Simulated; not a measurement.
# Ti, alloy series

The reference is Ti in the hcp (Mg type) structure (space group P6_3/mmc, No. 194; a = 2.936 Å, c = 4.637 Å).

The other end (x = 1) is Hf in the hcp (Mg type) structure (space group P6_3/mmc, No. 194): 22.35 Å³/atom, gap zero.

Hf replaces a fraction x of Ti; each row is one arrangement (x, atoms in the cell, starting space group or random), fully relaxed.

The values are results of DFT with r2SCAN, PAW potentials and a 500 eV plane-wave cutoff, without spin-orbit coupling, earlier PAW set, not measurements.

Candidates:
(a) x(Hf) = 0.25, 8 atoms, Pmm2
(b) x(Hf) = 0.167, 6 atoms, P-62m
(c) x(Hf) = 0.5, 8 atoms, P2_1/m

Before the change:

```
Property            Value
---------------  --------
Volume per atom  17.31 Å³
```

### Question
Order them by volume per atom, lowest first.

### Answer
(b) x(Hf) = 0.167, 6 atoms, P-62m (18.17 Å³), (a) x(Hf) = 0.25, 8 atoms, Pmm2 (18.63 Å³), (c) x(Hf) = 0.5, 8 atoms, P2_1/m (19.85 Å³)

Each cell is one ordered arrangement of few atoms, which overstates ordering effects compared with a random alloy. Stability against distortions was not tested. The final runs are not spin-polarised.
